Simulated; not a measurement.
ZnO (P6_3mc) under hydrostatic pressure: band gap by PBEsol with spin-orbit coupling, rigid bands (plane waves, PAW). The unloaded cell, whose axes the loads refer to:

```cif
data_O2Zn2
_chemical_formula_sum 'Zn2 O2'
_space_group_name_H-M_alt 'P63mc'
_space_group_IT_number 186
_space_group_name_Hall 'P 6c -2c'
_cell_length_a 3.22997
_cell_length_b 3.22997
_cell_length_c 5.21435
_cell_angle_alpha 90.000
_cell_angle_beta 90.000
_cell_angle_gamma 120.000
loop_
_atom_site_label
_atom_site_type_symbol
_atom_site_symmetry_multiplicity
_atom_site_Wyckoff_symbol
_atom_site_fract_x
_atom_site_fract_y
_atom_site_fract_z
_atom_site_occupancy
Zn1 Zn 2 b 0.33333 0.66667 0.00068 1
O1 O 2 b 0.33333 0.66667 0.37963 1
```

```csv
hydrostatic pressure (GPa),volume per atom (Å³),band gap (eV)
-2,11.95,0.67
0,11.78,0.69
2,11.62,?
5,11.41,0.73
10,11.09,0.77
```

### Question
Fit a straight line to band gap against the load over the rows given, and predict the row at 2 GPa.

### Answer
The means are x̄ = 3.250 GPa and ȳ = 0.7150; Σ(x − x̄)(y − ȳ) = 0.7150 and Σ(x − x̄)² = 86.75, so the slope is 8.24 meV per GPa, and the rows given lie within 1.8 meV of the line. At 2 GPa the line gives 0.70 eV; the calculation gives 0.70 eV too, the same within the resolution of the gaps.

### Question
With all rows, what volume deformation potential dE_g/d ln V follows?

### Answer
A line through E_g against ln V has the slope -1.3 eV, so the gap opens under compression.

 Stresses and pressures are the targets of the relaxation. Gaps are resolved to about 0.01 eV. The structure type is held at every load. Geometry: cell and atoms relaxed with PBEsol.
